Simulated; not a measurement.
A 32-atom cell of (Al,Ga)As started in the zinc blende structure, site fractions Al 0.500, Ga 0.500, short-range order -0.08 among the nearest mixed sites (0 is random, a negative value favours unlike neighbours), space group P1 at the end. The mixed sublattice has 16 sites.

The mixing enthalpy is taken against the end members in the zinc blende type, relaxed in the same cell and mesh.

Method: PBE (plane waves to 420 eV, PAW). No spin–orbit coupling; PBE gaps are too small against experiment. Its k-point mesh 3×3×3, Fermi–Dirac width 0.01 eV.

```
cell     energy at zero smearing (eV)
-------  ----------------------------
AlAs                       -86313.852
GaAs                      -138237.745
AlGaAs2                   -112275.700
```

Problem. Work out the mixing enthalpy per mixed site and the interaction parameter Ω of a regular solution.

Solution. With x = 8/16 of the second end member, ΔH = [-112275.700 − 8/16 × (-86313.852) − 8/16 × (-138237.745)] / 16 = 6.2 meV against the separate end members. Ω = ΔH / x(1 − x) = 25 meV, which puts the top of the miscibility gap of this model at Ω / 2k = 140 K.
